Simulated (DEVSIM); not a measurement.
Device: Pt/ZrO2/SiO2/p-Si capacitor, at 300 K.

| layer (left to right) | material | thickness (nm) | Na (cm⁻³) |
|---|---|---|---|
| 1 | ZrO2 | 20.0 | - |
| 2 | SiO2 | 0.650 | - |
| 3 | Si | 2400 | 5.6e16 |

Metal gate on the left, work function 5.6 eV. Fixed charge at the semiconductor interface 0 cm⁻² (in units of +e); interface traps 7.7e11 cm⁻² eV⁻¹, uniform in energy, neutral level at 0.3 of the gap above the valence band.

The device is made up for the run: typed textbook-type constants, with dimensions and the other settings drawn at random. Values at 300 K.

```
parameter      ZrO2  SiO2       Si
-------------  ----  ----  -------
gap (eV)        5.7     9    1.124
affinity (eV)   2.6   0.9     4.05
permittivity     25   3.9     11.7
Nc (cm⁻³)         -     -  2.86e19
Nv (cm⁻³)         -     -   3.1e19
```

Model (solved in DEVSIM): 1D Poisson equation in equilibrium, Boltzmann statistics, complete ionisation; no quantum confinement or tunnelling. Metal contacts follow the ideal Schottky-Mott rule: no Fermi-level pinning, no interface dipoles.

Task: Tabulate band edges, carrier densities and field at 1.2 V on the gate.

Result: Energies count from the Fermi level of the right contact; mesh points crowd at the junctions.

```json
[
 {"x (μm)": "0.000", "Ec (eV)": "1.800", "Ev (eV)": "-3.900", "n (cm⁻³)": "< 1e2", "p (cm⁻³)": "< 1e2", "field (V/cm)": "58000"},
 {"x (μm)": "0.001465", "Ec (eV)": "1.808", "Ev (eV)": "-3.892", "n (cm⁻³)": "< 1e2", "p (cm⁻³)": "< 1e2", "field (V/cm)": "58000"},
 {"x (μm)": "0.004736", "Ec (eV)": "1.827", "Ev (eV)": "-3.873", "n (cm⁻³)": "< 1e2", "p (cm⁻³)": "< 1e2", "field (V/cm)": "58000"},
 {"x (μm)": "0.01128", "Ec (eV)": "1.865", "Ev (eV)": "-3.835", "n (cm⁻³)": "< 1e2", "p (cm⁻³)": "< 1e2", "field (V/cm)": "58000"},
 {"x (μm)": "0.01768", "Ec (eV)": "1.902", "Ev (eV)": "-3.798", "n (cm⁻³)": "< 1e2", "p (cm⁻³)": "< 1e2", "field (V/cm)": "58000"},
 {"x (μm)": "0.01960", "Ec (eV)": "1.913", "Ev (eV)": "-3.787", "n (cm⁻³)": "< 1e2", "p (cm⁻³)": "< 1e2", "field (V/cm)": "58000"},
 {"x (μm)": "0.02035", "Ec (eV)": "3.629", "Ev (eV)": "-5.371", "n (cm⁻³)": "< 1e2", "p (cm⁻³)": "< 1e2", "field (V/cm)": "370000"},
 {"x (μm)": "0.02185", "Ec (eV)": "0.500", "Ev (eV)": "-0.624", "n (cm⁻³)": "1.1e11", "p (cm⁻³)": "1.0e9", "field (V/cm)": "87000"},
 {"x (μm)": "0.02500", "Ec (eV)": "0.527", "Ev (eV)": "-0.597", "n (cm⁻³)": "4.0e10", "p (cm⁻³)": "2.9e9", "field (V/cm)": "84000"},
 {"x (μm)": "0.03235", "Ec (eV)": "0.587", "Ev (eV)": "-0.537", "n (cm⁻³)": "4.0e9", "p (cm⁻³)": "2.9e10", "field (V/cm)": "78000"},
 {"x (μm)": "0.05051", "Ec (eV)": "0.713", "Ev (eV)": "-0.411", "n (cm⁻³)": "3.0e7", "p (cm⁻³)": "3.9e12", "field (V/cm)": "62000"},
 {"x (μm)": "0.1176", "Ec (eV)": "0.941", "Ev (eV)": "-0.183", "n (cm⁻³)": "4400", "p (cm⁻³)": "2.6e16", "field (V/cm)": "10000"},
 {"x (μm)": "0.2483", "Ec (eV)": "0.961", "Ev (eV)": "-0.163", "n (cm⁻³)": "2100", "p (cm⁻³)": "5.6e16", "field (V/cm)": "≈ 0"},
 {"x (μm)": "0.5531", "Ec (eV)": "0.961", "Ev (eV)": "-0.163", "n (cm⁻³)": "2100", "p (cm⁻³)": "5.6e16", "field (V/cm)": "≈ 0"},
 {"x (μm)": "1.566", "Ec (eV)": "0.961", "Ev (eV)": "-0.163", "n (cm⁻³)": "2100", "p (cm⁻³)": "5.6e16", "field (V/cm)": "≈ 0"},
 {"x (μm)": "2.067", "Ec (eV)": "0.961", "Ev (eV)": "-0.163", "n (cm⁻³)": "2100", "p (cm⁻³)": "5.6e16", "field (V/cm)": "≈ 0"},
 {"x (μm)": "2.270", "Ec (eV)": "0.961", "Ev (eV)": "-0.163", "n (cm⁻³)": "2100", "p (cm⁻³)": "5.6e16", "field (V/cm)": "≈ 0"},
 {"x (μm)": "2.359", "Ec (eV)": "0.961", "Ev (eV)": "-0.163", "n (cm⁻³)": "2100", "p (cm⁻³)": "5.6e16", "field (V/cm)": "≈ 0"},
 {"x (μm)": "2.401", "Ec (eV)": "0.961", "Ev (eV)": "-0.163", "n (cm⁻³)": "2100", "p (cm⁻³)": "5.6e16", "field (V/cm)": "≈ 0"},
 {"x (μm)": "2.413", "Ec (eV)": "0.961", "Ev (eV)": "-0.163", "n (cm⁻³)": "2100", "p (cm⁻³)": "5.6e16", "field (V/cm)": "≈ 0"},
 {"x (μm)": "2.418", "Ec (eV)": "0.961", "Ev (eV)": "-0.163", "n (cm⁻³)": "2100", "p (cm⁻³)": "5.6e16", "field (V/cm)": "≈ 0"},
 {"x (μm)": "2.421", "Ec (eV)": "0.961", "Ev (eV)": "-0.163", "n (cm⁻³)": "2100", "p (cm⁻³)": "5.6e16", "field (V/cm)": "≈ 0"}
]
```
